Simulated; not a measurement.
# CdF2: response to strain

Base system: CdF₂ in the fluorite structure (space group Fm-3m, No. 225; a = 5.481 Å).

Strains are applied to the cell and any free atomic positions relax.

All numbers come from PBE (plane waves to 420 eV, PAW, scalar-relativistic without spin-orbit coupling).

| isotropic strain (%) | band gap (eV) |
|---|---|
| -3 | 3.24 |
| -2.5 | 3.19 |
| -2 | 3.13 |
| -1.5 | 3.08 |
| -1 | 3.02 |
| 0 | 2.92 |
| 0.5 | 2.86 |
| 1 | ? |
| 2.5 | 2.65 |

Task: Fit E_g = E₀ + Dε (ε in %) to the rows shown and predict the withheld row.

Result: Least squares on the printed values gives E₀ = 2.92 eV, D = -108 meV per % of strain (largest residual 0.00 eV); this predicts 2.81 eV, and the run gives 2.81 eV, in agreement.

No phonon test of stability was made.

The program is a quantum-chemistry and plane-wave code.
